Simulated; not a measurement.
A structure of (Si,Ge,Sn) alloy cell Sn7Ge5Si4 (diamond start) off equilibrium:

```xyz
32
Lattice="-5.4348 5.7247 5.7676 6.1158 -5.3549 6.0747 6.2041 6.1272 -5.4075" Properties=species:S:1:pos:R:3 pbc="T T T"
Sn     6.3789     3.3836    -1.8881
Sn     5.4488     0.6100     0.2429
Si     5.8456    -2.5579     2.8810
Sn     4.0693     5.9841    -2.3170
Ge     0.0620     0.3933     0.0116
Sn     3.4071     3.3734     0.5406
Si     3.0257     0.1673     3.0672
Ge     6.3672     3.3438     3.5579
Si     3.2575    -2.5443     5.8697
Sn     0.1958     6.2539    -0.1506
Sn     1.4013     4.0398     3.0445
Ge     4.1951     6.3674     3.7107
Si     0.4116     0.2445     5.9805
Ge     3.5412     2.5978     6.4052
Ge    -3.2327     5.3003     2.8080
Ge    -2.6225     3.0878     6.0458
Si     1.8414    -1.0903     4.6728
Sn     8.0347     1.9514     1.9409
Sn     1.5577     4.2111    -1.9686
Sn    -0.6579     2.0994     4.4460
Ge     1.5904     1.5099     1.6278
Ge     5.2378     4.9140     1.9567
Ge     4.3912     1.8404     4.1891
Ge    -4.4402     4.0644     4.5532
Sn    -1.2613     3.9859     1.4869
Sn     2.3207     7.0941     1.8620
Sn     2.7790     5.1514     5.7127
Si     4.7170    -3.8175     4.5255
Si     1.6707     1.5246     7.4858
Sn     4.9742     4.1672    -4.6217
Sn     3.8390     1.5689    -2.1208
Si     4.2740    -1.2554     1.6590
```

Computed with PBE (plane waves to 420 eV, PAW). No spin–orbit coupling. Its k-point mesh 3×3×3, Fermi–Dirac width 0.01 eV.

Problem. What forces act on the atoms (eV/Å, in the order given), and what is the pressure?

Solution. 
```tsv
atom	Fx	Fy	Fz
Sn1	-0.509	-0.430	-0.614
Sn2	0.435	0.445	-0.175
Si3	-0.248	-0.280	-0.137
Sn4	-0.119	-0.192	-0.316
Ge5	-0.051	0.067	0.011
Sn6	-0.005	-0.200	-0.338
Si7	-0.065	-0.346	-0.050
Ge8	0.021	0.057	0.153
Si9	-0.069	0.023	-0.269
Sn10	-0.023	-0.757	0.168
Sn11	-0.483	-0.350	0.107
Ge12	-0.144	-0.202	0.170
Si13	0.098	-0.104	-0.015
Ge14	0.221	0.358	0.092
Ge15	-0.031	0.338	-0.156
Ge16	-0.180	-0.285	-0.077
Si17	0.337	0.291	0.138
Sn18	0.037	-0.704	-0.055
Sn19	0.662	0.350	0.553
Sn20	0.025	0.088	-0.401
Ge21	0.098	0.284	0.250
Ge22	0.102	0.091	0.020
Ge23	-0.007	0.337	-0.065
Ge24	-0.006	-0.168	0.121
Sn25	0.487	0.499	0.084
Sn26	-0.250	0.564	0.261
Sn27	-0.081	0.171	-0.019
Si28	0.044	0.239	-0.128
Si29	-0.132	-0.221	0.147
Sn30	-0.059	-0.378	0.307
Sn31	-0.024	0.444	-0.052
Si32	-0.082	-0.031	0.286
```

Pressure: -0.20 GPa.
